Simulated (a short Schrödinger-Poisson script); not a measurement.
Stack: symmetric double-gate stack, SiO2 on p-type Si(100), at 77 K.

| layer | material | thickness (nm) | Na (cm⁻³) |
|---|---|---|---|
| 1 | SiO2 | 2.8 | - |
| 2 | Si | 3 | 1e17 |
| 3 | SiO2 | 2.8 | - |

The device is made up for the run: typed textbook-type constants, with dimensions and the other settings drawn at random. SiO2: permittivity 3.9, conduction-band edge (eV) 3.15, gap (eV) 9, electron mass (mₑ) 0.5. Si: permittivity 11.7, conduction-band edge (eV) 0, gap (eV) 1.124, Nv at 300 K (cm⁻³) 3.1e19.

Channel valleys (confinement mass, in-plane density-of-states mass, number): Δ2 0.916, 0.19, 2; Δ4 0.19, 0.417, 4. At the gates, both at one voltage, the conduction-band edge of layer 1 lies 3.54 eV − eVg above the Fermi level of the channel. Gaps are held at their typed values at every temperature. Mesh 0.03 nm at interfaces.

Solved with a short Schrödinger-Poisson script written for these runs: 1D Poisson equation in equilibrium, electrons classical, Boltzmann, parabolic valleys, classical holes, full ionisation, no traps, pinning or gate leakage.

The same stack at other levels of the model or other numerical settings:

| run | sheet density of all electrons at Vg = 1.8 V (cm⁻²) | sheet density of all electrons at Vg = 0.6 V (cm⁻²) | capacitance of both gates at Vg = 1.8 V (μF/cm²) | rough cost against the base |
|---|---|---|---|---|
| base | 2.10e13 | 2.98e12 | 2.44 | about 1 |
| electrons treated as classical, Fermi-Dirac | 1.99e13 | 2.86e12 | 2.31 | 2 |
| electrons treated as quantum, Hartree | 1.76e13 | 2.09e12 | 2.13 | 10 |
| mesh six times as coarse | 2.08e13 | 2.95e12 | 2.40 | about 1 |

The classical rows ignore confinement, and Boltzmann statistics overrate the density once the band edge passes the Fermi level.
